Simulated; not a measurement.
Start from Al in the fcc (Cu type) structure (space group Fm-3m, No. 225; a = 4.041 Å; relaxed with 0.1 eV smearing). Axes: x, y, z lie along the cube axes.

Method: PBE, PAW, cutoff 420 eV, scalar-relativistic without spin-orbit coupling.

For the base:

* **Shortest interatomic distance**: 2.858 Å

The change: tensor shear ε_xy = +1.43 % (engineering shear γ = 0.0286); the atoms relax in the strained cell.

Q: How does this affect the stress?

A: The stress (xx, yy, zz, yz, xz, xy; compression positive) comes out as (0.1, 0.1, 0.1, 0.0, 0.0, -0.9) GPa.

Q: Predict the new shortest interatomic distance.

A: The shortest interatomic distance shrinks by 0.041 Å, from 2.858 Å to 2.817 Å.

Q: What happens to the energy relative to the base?

A: The energy grows by 1.2 meV/atom.

No phonon test of stability was made.
